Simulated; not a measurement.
## A computed series for BN: element substitutions

The parent structure is BN in the h-BN type structure (space group P6_3/mmc, No. 194; a = 2.501 Å, c = 6.526 Å).

Each row replaces one element on all its sites; cell and atoms are relaxed.

Calculations: r2SCAN+rVV10, without spin polarisation (magnetic states were not tried, which matters most for B → Ge with its odd number of electrons per formula unit), spin-orbit coupling left out.

```json
[
 {"case": "base", "lattice parameter a": "2.501 Å", "band gap": "4.74 eV"},
 {"case": "B → Ge", "lattice parameter a": "3.633 Å", "band gap": "zero"},
 {"case": "N → F", "lattice parameter a": "3.614 Å", "band gap": "1.86 eV"},
 {"case": "B → Ga", "lattice parameter a": "3.300 Å", "band gap": "1.90 eV"},
 {"case": "N → P", "lattice parameter a": "3.202 Å", "band gap": "0.84 eV"}
]
```

Gaps are read on the SCF mesh and a high-symmetry path. A substituted structure can be a hypothetical phase: it was relaxed in the symmetry of its start and not tested for stability.
